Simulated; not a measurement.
SnS: pressure series

The reference is SnS in the GeS type structure (space group Pnma, No. 62; a = 11.1550 Å, b = 3.9998 Å, c = 4.2614 Å).

Cell and atoms are relaxed at each pressure.

Calculations: unnamed code, PBE-D3(BJ), PAW, cutoff 420 eV, scalar-relativistic without spin-orbit coupling.

Computed cases, in order: pressure −2 GPa; pressure −1 GPa; 0 GPa (base); pressure 2.1 GPa; pressure 4.5 GPa; pressure 9 GPa; pressure 15 GPa; pressure 22.5 GPa; pressure 30 GPa.

Question: Between which two neighbouring cases does the band gap open or close?

Answer: Between pressure 4.5 GPa (0.13 eV) and pressure 9 GPa (zero). The whole series: pressure −2 GPa: 1.39 eV; pressure −1 GPa: 0.81 eV; 0 GPa (base): 0.70 eV; pressure 2.1 GPa: 0.45 eV; pressure 4.5 GPa: 0.13 eV; pressure 9 GPa: zero; pressure 15 GPa: zero; pressure 22.5 GPa: zero; pressure 30 GPa: zero.

A case with no gap was solved on a k-mesh chosen for an insulator, which is coarse for it. Load acts through the strain it causes; cell and atoms are relaxed under it. No phonon test of stability was made. Competing high-pressure phases were not computed. All final runs are without spin polarisation. Between 9 GPa and 15 GPa the symmetry rises from Pnma to Cmcm, while the cell lengths shrink smoothly. Between −1 GPa and −2 GPa the cell expands abruptly (a from 11.27 to 12.12 Å, c from 4.34 to 4.69 Å), so the gap at −2 GPa belongs to a much looser structure. The program warned that a D3 coordination switch lies within reach, so dispersion energies are less smooth here. A zero or small gap of SnS under pressure 4.5 GPa, SnS under pressure 9 GPa, SnS under pressure 15 GPa and SnS under pressure 22.5 GPa can be the functional's error rather than a property of the material.
